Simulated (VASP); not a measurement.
**KMgF3: band gap against strain**

KMgF3 (cubic perovskite, Pm-3m, 13.231 Å³/atom and stress up to 0.05 GPa in the relaxed cell, cube axes along x, y and z) under an equal strain ε along x and y, with z held. PBE in VASP (plane waves, PAW), 600 eV, 8×8×8 Γ-centred mesh, Gaussian smearing 0.05 eV; ions are relaxed, or left where forces stay under 0.02 eV/Å, within the symmetry of each cell. Gaps are the smallest on the run's k-mesh, which can miss an edge that lies off it, without spin-orbit coupling; in all rows the valence edge lies at about 1.4 Å⁻¹ from Γ and the conduction edge at Γ.

Here s stands for strain and Eg for gap.

```
strain (%)  gap (eV)
----------  --------
-3.00              ?
-1.50           7.20
-1.00           7.13
-0.50           7.05
0.00            6.98
```

Q: Fit Eg against s with a straight line, and predict the withheld value at s = -3.00.

A: Means: s -0.75000, Eg 7.090. About the means, the sum of products is -0.18500 and the sum of squares of s is 1.2500; the slope is their ratio. Least squares gives Eg = 6.979 - 0.1480·s. Residuals (row less fit): -0.001, 0.003, -0.003, 0.001; standard error 0.003 (degrees of freedom: 2). Over these rows the gap moves by -14.8 ± 0.3 eV per unit strain. At the withheld row, Eg = 6.979 - 0.1480 × (-3.0) = 7.423 eV. The calculation gives 7.42 eV, which the fit meets to the printed digits. The row lies outside the fitted rows, so this is an extrapolation. The scatter of the fitted rows lies at the last printed digit.

The primitive cell can neither tilt nor turn polar against its symmetry, as such crystals can under strain. Rows are the converged runs of the series near zero and its far end, less any whose ions stayed unrelaxed beside relaxed ones; series whose fitted rows scatter by over a few per cent of the range, as at a crossing or softening among them, aren't shown in this form. Most that stay on the fit to the last digits aren't either.
